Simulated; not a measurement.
Do the adsorption energies of H and O scale? For each surface (with the area an adsorbate) the lowest of the starts that converged, where the adsorbate stayed whole; H against ½ H2(g), O against ½ O2(g). The surfaces are a random draw of metallic hosts. Thin slabs; no dispersion, zero-point or thermal terms. A negative adsorption energy means that the adsorbate is more stable on the surface than in its reference.

Host crystals: rock-salt TiN, a metal or without a clear band gap; hexagonal WC, a metal or without a clear band gap (PBE).

Calculation: PBE (plane waves to 420 eV, PAW).

```csv
surface,E_ads(H) (eV),E_ads(O) (eV)
"hcp Co, ferromagnetic (0001), 22 Å²",-0.54,?
"bcc W (110), 29 Å²",-0.80,-4.16
"hexagonal WC (0001), W-terminated, 30 Å²",-0.89,-4.55
"fcc Au (111), 30 Å²",0.17,-0.03
"rock-salt TiN (100), 36 Å²",0.33,-2.88
"fcc Pt (111), 27 Å²",-0.46,-1.11
"bcc Mo (110), 28 Å²",-0.75,-4.18
```

### Question
Fit a straight line y = a·x + b by least squares to the 6 complete rows (x: E_ads(H) (eV); y: E_ads(O) (eV)).

### Answer
the means are x̄ = -0.4000 and ȳ = -2.8183; Σ(x − x̄)² = 1.3840 and Σ(x − x̄)(y − ȳ) = 3.3036, so a = 2.387 and b = ȳ − a·x̄ = -1.864. The largest residual is 1.852, so over these surfaces the two energies scale only loosely.

### Question
What does the line predict for the withheld row, hcp Co, ferromagnetic (0001), 22 Å², and what did the calculation give?

### Answer
the line gives -3.15; the calculation gave -2.60, a miss of 0.55, of the size of the fitted rows' scatter and rounding.
